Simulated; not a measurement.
The reference is Ag in the fcc (Cu type) structure (space group Fm-3m, No. 225; a = 4.054 Å; relaxed with 0.1 eV smearing). Axes: x, y, z lie along the cube axes.

Method: DFT with PBEsol, PAW potentials and a 420 eV plane-wave cutoff, scalar-relativistic without spin-orbit coupling.

Strains are applied to the cell and any free atomic positions relax.

One change was made to it. Results:

| quantity | base | after |
|---|---|---|
| pressure (mean of the normal stresses, compression positive) | 0.0 GPa | 0.0 GPa |
| shortest interatomic distance | 2.866 Å | 2.858 Å |
| energy relative to the base (free energy F) | 0 meV/atom | +0.1 meV/atom |

Problem. What was done to the base?
A. tensor shear ε_xy = +0.29 %
B. tensor shear ε_xy = +0.57 %
C. tensor shear ε_xy = +2.00 %

Solution. A, tensor shear ε_xy = +0.29 %. For comparison, the shortest interatomic distance in the other runs: tensor shear ε_xy = +2.00 % gives 2.809 Å; tensor shear ε_xy = +0.57 % gives 2.850 Å.

Stability against distortions was not tested.
